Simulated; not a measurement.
Consider a 32-atom cell of (Mg,Zn)O started in the rock salt structure, site fractions Mg 0.500, Zn 0.500, short-range order 0.00 in the first shell of the mixed sites (0 is random, a negative value favours unlike neighbours), space group Cm at the end. Its start:

```xyz
32
Lattice="-4.2906 4.2910 4.2911 4.2906 -4.2905 4.2906 4.2906 4.2905 -4.2906" Properties=species:S:1:pos:R:3 pbc="T T T"
Mg     4.2889     2.1441    -2.1452
Zn     4.2903    -0.0119     0.0012
Mg     4.2923    -2.1464     2.1454
Mg     2.1453     4.2900    -2.1472
Zn     0.0003    -0.0119     0.0012
Zn     2.1453     2.1581    -0.0269
Zn     2.1453    -0.0077     2.1572
Zn     4.2994     2.1443     2.1572
Zn     2.1453    -2.1328     4.2913
Mg     0.0002     4.2905     0.0014
Zn    -0.0088     2.1443     2.1572
Zn     2.1453     4.3006     2.1317
Mg    -0.0002     0.0000     4.2920
Mg     2.1453     2.1462     4.2927
Mg    -2.1453     4.2936     2.1460
Mg    -2.1453     2.1460     4.2920
O      2.1453     0.0242     4.3153
O     -2.1453     2.1458     2.1751
O      2.1453     4.3184    -0.0254
O     -0.0012     2.1200     4.3162
O      2.1453     2.1457     2.1748
O      0.0276     0.0271     6.4095
O      0.0012     6.4105     0.0256
O      2.1453    -0.0306    -0.0288
O     -0.0276     4.3176     2.1189
O      2.1453    -2.1447     2.1158
O      6.4359    -0.0267     0.0276
O     -0.0028     2.1737    -0.0279
O      2.1453     2.1454    -2.1704
O     -0.0276    -0.0278     2.1737
O      4.2933     2.1737    -0.0279
O      4.3181    -0.0278     2.1737
```

The mixing enthalpy is taken against the end members in the rock salt type (which need not be the stable form of ZnO), relaxed in the same cell and mesh.

Method: PBE (plane waves to 420 eV, PAW). Scalar-relativistic, without spin–orbit coupling; PBE gaps are too small against experiment. Its k-point mesh 3×3×3, Fermi–Dirac width 0.01 eV.

Q: Predict the alloy's volume, bond lengths, mixing enthalpy and gap.

A: The volume per atom comes out as 9.89 Å³, the Mg–O bonds is 2.130 Å on average, from 2.121 to 2.150 (48) and the O–Zn bonds is 2.163 Å on average, from 2.143 to 2.180 (48). The mixing enthalpy per site of the mixed sublattice is -8 meV and the departure of the mean lattice parameter from Vegard's line is under 0.15 %, inside the noise of the relaxations. The PBE gap over the mesh and listed points off it is 2.30 eV.
